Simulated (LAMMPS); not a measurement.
Consider a symmetric tilt boundary about [001] in Ni (fcc), boundary plane (720) of one grain on (7-20) of the other (0 K).

Model: classical force field (static), pair style eam/alloy, file NiAlH_jea.eam.alloy; code LAMMPS.

The boundary energy (lowest found) is 1.19 J/m² and the excess volume comes out as 0.40 Å. The Σ is 53 and the rotation about the axis is 31.89 °. The disorientation (full cubic symmetry) comes out as 31.89 °. The largest excess energy of an atom is 0.37 eV, the lattice constant at 0 K comes out as 3.520 Å and the cost comes out as around 90 core-seconds (rough).

Potential: file NiAlH_jea.eam.alloy of the LAMMPS distribution; its header cites Moody and Baskes, Modell Sim Mater Sci Eng, 3, 289-307 (1995).
